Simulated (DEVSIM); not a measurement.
System: In0.49Ga0.51P n-p junction from an implanted or diffused profile, at 300 K.

Layer 1 from the left is In0.49Ga0.51P, thickness (μm) 14.0, Na (cm⁻³) 3.8e14, τn (s) 1.6e-9, τp (s) 1.6e-9.

Added donor profile: 1.5e17 cm⁻³ × exp(−(x − 0 μm)²/(2·(0.11 μm)²)). Left contact: ohmic. Right contact: ohmic. Voltage is applied to the left contact. Recombination: SRH at mid-gap. Mobility is constant in doping.

Constants are typed, rounded textbook-type inputs, not results; the design itself was drawn at random and stands for no fabricated device. Values at 300 K.

In0.49Ga0.51P: gap (eV) 1.89, affinity (eV) 4, permittivity 11.8, Nc (cm⁻³) 9e17, Nv (cm⁻³) 1.3e19, μn (cm²/Vs) 1500, μp (cm²/Vs) 80.

Model (solved in DEVSIM): 1D drift-diffusion, Boltzmann statistics, complete ionisation; no tunnelling, impact ionisation, image-force lowering or self-heating.

Question: What does the simulation give for the potential step across the device at zero bias, the dark forward voltage at 1 A/cm²?

Answer: potential step across the device at zero bias 1.574 V; dark forward voltage at 1 A/cm² 1.545 V.
